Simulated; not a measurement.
Consider Hf in the hcp (Mg type) structure (space group P6_3/mmc, No. 194; a = 3.204 Å, c = 5.072 Å; relaxed with 0.1 eV smearing). Axes: x lies along a and z along c of the hexagonal cell.

(Cell as relaxed with PBE.)

Levels (PAW, earlier PAW set): PBE (420 eV, scalar-relativistic without spin-orbit coupling); r2SCAN (500 eV, no spin-orbit coupling).

Each level relaxes its own structure.

```tsv
base	PBE	r2SCAN
volume per atom	22.55 Å³	22.36 Å³
lattice parameter a	6.055 bohr	6.044 bohr
band gap	zero	zero
```

Now apply this change: strain tensor (xx, yy, zz, yz, xz, xy) = (+1.02, +0.63, −0.88, −0.54, +0.83, −0.35) %; the atoms relax in the strained cell.

| quantity | PBE | r2SCAN |
|---|---|---|
| pressure (mean of the normal stresses, compression positive) | -0.7 GPa | ___ |
| energy relative to the base (free energy F) | +3.7 meV/atom | ___ |

Question: Given the PBE results, estimate those of r2SCAN.

Answer: 
- pressure (mean of the normal stresses, compression positive), r2SCAN: -0.8 GPa
- energy relative to the base (free energy F), r2SCAN: +4.1 meV/atom

PBE's energy relative to the base lies 0.4 meV/atom below r2SCAN's. Neither level is exact; r2SCAN is the comparison here, not a measurement.

No phonon test of stability was made. All final runs are without spin polarisation.
